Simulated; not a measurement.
We consider SrScHO₂ (model structure, started from the SrVO2H type, P4/mmm, No. 123, 5 atoms in the cell), described by dielectric-dependent PBEsol hybrid (PAW).

Settings: plane-wave cutoff 460 eV, 6×6×6 k mesh, Fermi–Dirac smearing 0.01 eV, exact-exchange fraction 0.209 as found, scalar-relativistic PAW data made under PBE.

Cell (relaxed with PBEsol):

```cif
data_HO2ScSr
_chemical_formula_sum 'Sr1 Sc1 O2 H1'
_space_group_name_H-M_alt 'P 1'
_space_group_IT_number 1
_cell_length_a 4.08710
_cell_length_b 4.08710
_cell_length_c 3.81716
_cell_angle_alpha 90.000
_cell_angle_beta 90.000
_cell_angle_gamma 90.000
loop_
_space_group_symop_operation_xyz
  'x, y, z'
loop_
_atom_site_label
_atom_site_type_symbol
_atom_site_fract_x
_atom_site_fract_y
_atom_site_fract_z
_atom_site_occupancy
Sr1 Sr 0.50000 0.50000 0.50000 1
Sc1 Sc 0.00000 0.00000 0.00000 1
O1 O 0.50000 0.00000 0.00000 1
O2 O 0.00000 0.50000 0.00000 1
H1 H 0.00000 0.00000 0.50000 1
```

**Question.** Estimate the band gap, smallest direct gap on the k points sampled and Γ–Γ gap that the calculation returns.

**Answer.** 
* **band gap**: 3.94 eV (on the SCF k mesh)
* **smallest direct gap on the k points sampled**: 4.42 eV
* **Γ–Γ gap**: 6.20 eV

Note: the relaxation could raise the start's symmetry but not lower it, so the cell can be a saddle point; cell and atoms aren't relaxed at this level (pressure -1.3 GPa).

Spin–orbit coupling is not included.

Static lattice: no zero-point or thermal effects.

A model structure was made by putting elements into a prototype or built by hand; it is no filed structure, need not be a known phase, and can be a saddle point held by its symmetry.
